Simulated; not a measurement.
Antifluorite K₂O

The numbers are results of revPBE (plane waves, PAW), not measurements.

Numerical settings: plane-wave cutoff 520 eV, 10×10×10 k mesh, Fermi–Dirac smearing 0.01 eV, scalar-relativistic PAW data made under PBE.

Cell: relaxed at this level.

- volume per atom: 24.04 Å³/atom
- bulk modulus: 22.9 GPa
- lattice parameter a: 6.608 Å
- band gap: 1.70 eV (indirect)
- smallest direct gap on the k points sampled: 2.07 eV
- pressure derivative B′ of the bulk modulus: 4.4

Measured, for comparison: equilibrium volume per atom 22.26 Å³/atom, lattice constant a 6.440 Å (temperature not stated, not corrected to a static lattice; as tabulated in Syrotyuk et al. (2015), arXiv:1510.06546). Computed (rounded) less measured: equilibrium volume per atom +8.0 %, lattice constant a +2.6 %.

Static lattice: no zero-point or thermal effects.

The result took very roughly 30 core-seconds.
